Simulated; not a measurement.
**ZnS: point defects**

Base system: a 16-atom supercell of ZnS in the zinc blende structure (space group F-43m, No. 216; a = 5.443 Å) at its relaxed geometry.

One neutral defect a cell, atoms relaxed at fixed cell.

Computed with an electronic-structure code, PBE, PAW, cutoff 420 eV, no spin-orbit coupling, earlier PAW set.

```tsv
variant	pressure	largest displacement of a host atom from its site in the perfect cell
perfect supercell	0.0 GPa	–
Se on a S site	1.4 GPa	0.07 Å
H interstitial (started 2.36 Å from the nearest host atom)	0.6 GPa	0.01 Å
H interstitial (started 2.22 Å from the nearest host atom)	0.5 GPa	0.05 Å
Ge on a Zn site	3.4 GPa	0.17 Å
S vacancy	(withheld)	(withheld)
```

Q: Some entries are withheld; estimate them.

A: 
- S vacancy, pressure: -1.0 GPa
- S vacancy, largest displacement of a host atom from its site in the perfect cell: 0.92 Å

In so small a cell the defect repeats every few ångströms: this is an ordered compound, not a dilute defect. A case with no gap was solved on a k-mesh chosen for an insulator, which is coarse for it. Starting moments died away, wholly or in part, for Ge on a Zn site and S vacancy; another magnetic solution may exist. Se on a S site is isovalent and ended non-magnetic, as expected for a closed shell.
